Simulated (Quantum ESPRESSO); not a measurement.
Several settings converged on WSi2 (I4mm, 3 atoms in the cell)

```
CELL_PARAMETERS angstrom
     -1.60018     1.60018     3.90326
      1.60018    -1.60018     3.90326
      1.60018     1.60018    -3.90326
ATOMIC_POSITIONS crystal
  Si 0.67141 0.67141 0.00000
  Si 0.33500 0.33500 0.00000
  W  0.00000 0.00000 0.00000
```

Base method: PBE, GBRV 1.5 ultrasoft (PBE) pseudopotentials (plane waves; Quantum ESPRESSO).

Base settings: ecutwfc = 40 Ry; ecutrho = 320 Ry; occupations = smearing; smearing = gaussian; degauss = 0.0073499 Ry; potentials = {Si: si_pbe_v1.uspp.F.UPF, W: w_pbe_v1.2.uspp.F.UPF}; K_POINTS = automatic 7 7 7 0 0 0; conv_thr = 1e-09 Ry; mixing_beta = 0.5.

The count of work is k-points × plane waves × bands × iterations; it is no time. Core times come from one kind of shared machine, to one figure; runs under 30 s give none.

**Shifted k-point meshes**

Only quantities that move along the ladder and can be compared are tabulated.

```csv
K_POINTS,free energy less the last step's (meV/atom),pressure (GPa),largest difference of a force vector from the last step's (eV/Å),count of work / last
automatic 2 2 2 1 1 1,385.86,11.53,1.575,0.0074
automatic 4 4 4 1 1 1,26.46,4.88,0.212,0.027
automatic 6 6 6 1 1 1,0.66,4.28,0.012,0.069
automatic 17 17 17 1 1 1,0.00,4.23,0.000,1.0
```

Coarsest K_POINTS that holds the pressure within 1 GPa of the last step, with all finer ones: automatic 4 4 4 1 1 1, at 0.027 of the last step's count of work; the step before is off by 7.3 GPa.

Coarsest K_POINTS that holds the forces within 0.02 eV/Å: not settled: the last two steps still differ by 0.012 eV/Å, over half the tolerance, so the ladder does not show it.

Coarsest K_POINTS that holds the free energy within 5 meV/atom of the last step, with all finer ones: automatic 6 6 6 1 1 1, at 0.069 of the last step's count of work; the step before is off by 26 meV/atom.

**The k-point mesh at a smearing width of 0.3 eV**

In this ladder: degauss = 0.02205 Ry.

Only quantities that move along the ladder and can be compared are tabulated.

| K_POINTS | free energy less the last step's (meV/atom) | largest difference of a force vector from the last step's (eV/Å) | count of work / last | core time / last (rough) |
|---|---|---|---|---|
| automatic 5 5 5 0 0 0 | 5.42 | 0.014 | 0.051 | 0.1 |
| automatic 7 7 7 0 0 0 | -0.15 | 0.019 | 0.11 | 0.2 |
| automatic 11 11 11 0 0 0 | 0.04 | 0.003 | 0.36 | 0.4 |
| automatic 16 16 16 0 0 0 | 0.00 | 0.000 | 1.0 | 1 |

Coarsest K_POINTS that holds the forces within 0.01 eV/Å of the last step, with all finer ones: automatic 11 11 11 0 0 0, at 0.36 of the last step's count of work and about 0.4 of the last step's time; the step before is off by 0.019 eV/Å.

Coarsest K_POINTS that holds the free energy within 1 meV/atom of the last step, with all finer ones: automatic 7 7 7 0 0 0, at 0.11 of the last step's count of work and about 0.2 of the last step's time; the step before is off by 5.4 meV/atom.

**The SCF threshold**

The mesh stays at the base's, so the ladder's end is converged at best in this setting alone.

Only quantities that move along the ladder and can be compared are tabulated.

```tsv
conv_thr	free energy less the last step's (meV/atom)	largest difference of a force vector from the last step's (eV/Å)	count of work / last
0.0073 Ry	6.03	0.075	0.23
7.3e-05 Ry	0.01	0.021	0.38
1e-09 Ry	0.00	0.000	0.69
7.3e-14 Ry	0.00	0.000	1.0
```

Coarsest conv_thr that holds the forces within 0.005 eV/Å of the last step, with all finer ones: 1e-09 Ry; the step before is off by 0.021 eV/Å.

Coarsest conv_thr that holds the free energy within 0.5 meV/atom of the last step, with all finer ones: 7.3e-05 Ry, at 0.38 of the last step's count of work; the step before is off by 6.0 meV/atom.

On the base run: the starting cell has typed, rounded lattice constants, without a prior relaxation at this level. Its lattice was rescaled by up to half a per cent. One atom was moved a little off its site on purpose. Spin polarisation is off. In the base run, with a pressure of about 4 GPa the cell is away from its equilibrium volume at this level.
